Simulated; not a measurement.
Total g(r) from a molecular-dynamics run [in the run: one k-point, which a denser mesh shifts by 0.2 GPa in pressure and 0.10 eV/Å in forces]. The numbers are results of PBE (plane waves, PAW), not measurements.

```
r (Å) | g(r)
     1.02 |  0.00
     1.14 |  0.00
     1.26 |  0.00
     1.38 |  0.00
     1.50 |  0.00
     1.62 |  0.00
     1.74 |  0.00
     1.86 |  0.00
     1.98 |  0.00
     2.10 | # 0.08
     2.22 | ########## 0.71
     2.34 | ######################## 1.69
     2.46 | ############################## 2.11
     2.58 | ############################ 1.96
     2.70 | ###################### 1.56
     2.82 | ################## 1.23
     2.94 | ############### 1.05
     3.06 | ############## 0.97
     3.18 | ############# 0.90
     3.30 | ############# 0.89
     3.42 | ############# 0.91
     3.54 | ############# 0.93
     3.66 | ############## 0.97
     3.78 | ############## 0.97
     3.90 | ############## 1.01
     4.02 | ############### 1.06
     4.14 | ############### 1.02
     4.26 | ############## 1.00
     4.38 | ############## 0.98
     4.50 | ############## 0.97
     4.62 | ############## 0.98
     4.74 | ############# 0.95
     4.86 | ############# 0.94
     4.98 | ############## 0.96
     5.10 | ############## 1.00
     5.22 | ############## 1.00
     5.34 | ############## 1.01
```

Question: Which system gave this curve?
(A) GaN (zinc blende; a metastable form), crystal, 289 K, 7.2 GPa
(B) AlN (zinc blende; a metastable form), crystal, 303 K, 6.7 GPa
(C) GaSi15, liquid, 1601 K (no melting point cited, so perhaps supercooled)
(D) W (bcc), crystal, 305 K, 1.9 GPa

Answer: C, GaSi15, liquid, 1601 K, -0.6 GPa (no melting point cited, so perhaps supercooled)
